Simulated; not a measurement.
# Effect of holes 2.0×10^21 cm⁻³ on ZnSe

The parent structure is ZnSe in the zinc blende structure (space group F-43m, No. 216; a = 5.665 Å).

Perturbation: hole doping at 2.0×10^21 cm⁻³ (0.0909 per cell), with a uniform compensating background at fixed cell and a 300 K Fermi–Dirac width.

Calculations: plane-wave PAW DFT at the r2SCAN level (unnamed code 500 eV), spin-orbit coupling left out. k-mesh 23×23×23 (Γ-centred); smearing 0.0259 eV (Fermi–Dirac).

* **Gap between the host's bands**: 1.92 eV (base 1.87 eV)
* **Gap character**: direct at Γ (base direct at Γ)
* **Valley order (the lowest conduction-band minima on the path, energy above the VBM, named in the base's zone)**: Γ 1.92 eV; L along ⟨111⟩ 3.11 eV; X along ⟨100⟩ 3.43 eV (base Γ 1.87 eV; L along ⟨111⟩ 3.05 eV; X along ⟨100⟩ 3.34 eV)
* **Fermi level relative to the doped band's edge (positive inside the band; to 0.05 eV)**: +0.30 eV

Charged cell with a jellium background: band edges are those of the host's band count, and energies are not comparable with the neutral cell. Gaps are Kohn–Sham eigenvalue differences; semilocal functionals usually give less than the measured gap. Relaxations can't break the symmetry they start with, and stability was not tested.
